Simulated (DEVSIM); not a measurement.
Device: In0.52Al0.48As/In0.53Ga0.47As p-n heterojunction, at 300 K.

Layer 1 from the left is In0.52Al0.48As, thickness (μm) 1.00, Na (cm⁻³) 1.6e17, τn (s) 3.2e-9, τp (s) 3.2e-9. Layer 2 from the left is In0.53Ga0.47As, thickness (μm) 0.570, Nd (cm⁻³) 3.6e16, τn (s) 3.2e-9, τp (s) 3.2e-9.

Left contact: ohmic. Right contact: ohmic. Voltage is applied to the left contact. Recombination: SRH at mid-gap, Auger. Mobility is μmin + (μ − μmin)/(1 + (N/Nref)^α).

This is a model device: material constants are rounded textbook-type values typed into the input, and sizes, dopings and lifetimes were drawn at random. Values at 300 K.

In0.52Al0.48As: gap (eV) 1.45, affinity (eV) 4, permittivity 12.5, Nc (cm⁻³) 5.1e17, Nv (cm⁻³) 1.1e19, μn (cm²/Vs) 4000, μp (cm²/Vs) 75, μn,min 800, μp,min 10, Nref,n 3e16, Nref,p 1e17, αn 1.1, αp 0.6, Cn (cm⁶/s) 1e-30, Cp (cm⁶/s) 1e-30. In0.53Ga0.47As: gap (eV) 0.74, affinity (eV) 4.51, permittivity 13.9, Nc (cm⁻³) 2.1e17, Nv (cm⁻³) 7.7e18, μn (cm²/Vs) 12000, μp (cm²/Vs) 300, μn,min 300, μp,min 10, Nref,n 1.3e17, Nref,p 4.9e17, αn 0.48, αp 0.4, Cn (cm⁶/s) 5e-29, Cp (cm⁶/s) 5e-29.

Model (solved in DEVSIM): 1D drift-diffusion, Boltzmann statistics, complete ionisation; no tunnelling, impact ionisation, image-force lowering or self-heating. Band offsets follow the typed affinities; no thermionic-emission limit at abrupt steps, no polarisation charge.

**Question.** What does the simulation give for the potential step across the device at zero bias, the largest field in the device at zero bias?

**Answer.** potential step across the device at zero bias 0.785 V; largest field in the device at zero bias 88000 V/cm.
